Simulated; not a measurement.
Take SnTe in the rock salt structure (space group Fm-3m, No. 225; a = 6.3702 Å) as the base. Axes: x, y, z lie along the cube axes.

Method: r2SCAN (plane waves to 500 eV, PAW, spin-orbit coupling left out).

Base values:

* **Band gap**: 0.13 eV
* **Shortest interatomic distance**: 318.5 pm

Perturbation: uniaxial stress, 3 GPa compression along z; all other stress components relax to zero.

### Question
Predict the new band gap, energy relative to the base and shortest interatomic distance.

### Answer
The band gap goes from 0.13 eV to zero; the energy rises by 6.1 meV/atom; the shortest interatomic distance decreases by 6.65 pm, from 318.5 pm to 311.9 pm.

Spin-orbit coupling, missing from the scalar runs, can matter with Te. Load acts through the strain it causes; cell and atoms are relaxed under it. Stability under load was not tested beyond the relaxation. The final runs are not spin-polarised. Gaps under 0.05 eV, about the width of the smearing, are given as zero. A zero or small gap of SnTe can be the functional's error rather than a property of the material.

The program is a first-principles code.
